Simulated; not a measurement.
C under a change: biaxial strain +1.67 %, plane normal [111], relaxed out of plane

Start from C in the diamond structure (space group Fd-3m, No. 227; a = 3.554 Å). Axes: x, y, z lie along the cube axes.

Now apply this change: tensile biaxial strain of 1.67 % in the plane normal to [111], as in epitaxy on a mismatched substrate; the out-of-plane cell vector and the atoms relax.

Method: Kohn–Sham DFT with the PBEsol functional, run with PAW and 420 eV plane waves, no spin-orbit coupling. Settings: 16×16×16 k-points, 0.05 eV Fermi–Dirac smearing.

- Space group = R-3m (No. 166) (base Fd-3m (No. 227))
- Shortest interatomic distance = 1.538 Å (base 1.539 Å)
- Energy relative to the base (free energy F) = +12 meV/atom
- Pressure (mean of the normal stresses, compression positive) = -13.15 GPa (base 0.00 GPa)
- Band gap = 3.93 eV (an upper bound: an edge found on the path is not a true extremum; the changed cell) (base 4.03 eV)
- Out-of-plane strain = -0.18 %
- Ratio −ε⊥/ε∥ = 0.11
- Mean in-plane stress (compression positive) = -19.7 GPa

No phonon test of stability was made.
